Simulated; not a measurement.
Results of LDA (PAW) for spinel GeFe2O4.

Run with plane-wave cutoff 500 eV, 8×8×8 k mesh, Fermi–Dirac smearing 0.05 eV, spin-polarised with parallel moments, scalar-relativistic PAW data made under PBE.

Cell (relaxed at this level):

```xyz
14
Lattice="0.0000 4.1236 4.1236 4.1236 0.0000 4.1236 4.1236 4.1236 0.0000" Properties=species:S:1:pos:R:3 pbc="T T T"
Ge     0.0000     0.0000     0.0000
Ge     2.0618     2.0618     2.0618
Fe     3.0927     5.1545     3.0927
Fe     5.1545     3.0927     3.0927
Fe     3.0927     3.0927     5.1545
Fe     5.1545     5.1545     5.1545
O      5.1627     3.0844     5.1627
O      7.2245     5.1462     5.1462
O      5.1627     5.1627     3.0844
O      5.1462     7.2245     5.1462
O      3.0844     3.0844     3.0844
O      7.2245     7.2245     7.2245
O      3.0844     5.1627     5.1627
O      5.1462     5.1462     7.2245
```

Estimate the magnetic moment (largest site, within a sphere) that the calculation returns.


- magnetic moment (largest site, within a sphere): 3.33 μB

Note: the magnetic order was assumed, not searched for or taken from measurement; the volume lies 6 % below that of the published cell.

Moments are spin moments.

The result took about 5 core-minutes (a rough figure).
